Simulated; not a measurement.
Take Mg$_{2}$Si (space group Fm-3m, No. 225; a = 6.365 Å) as the base. Axes: x, y, z lie along the cube axes.

Method: PBE (PAW, without spin-orbit coupling).

Before the change:

* **Band gap**: 0.22 eV
* **Pressure**: 0.0 GPa
* **Volume per atom**: 21.49 Å³

One thing is altered: biaxial strain +2.64 %, plane normal [001], relaxed out of plane (Cartesian); in-plane vectors clamped, the third vector and the atoms free.

How does this affect the band gap, energy relative to the base, pressure and volume per atom?

The band gap changes from 0.22 eV to zero; the energy grows by 11 meV/atom; the pressure (mean of the normal stresses, compression positive) goes from zero to -2.1 GPa; the volume per atom grows by 0.917 Å³ (21.49 Å³ → 22.40 Å³).

No phonon test of stability was made. The final runs are not spin-polarised. The zero or small gap of Mg2Si can change with the level of theory.
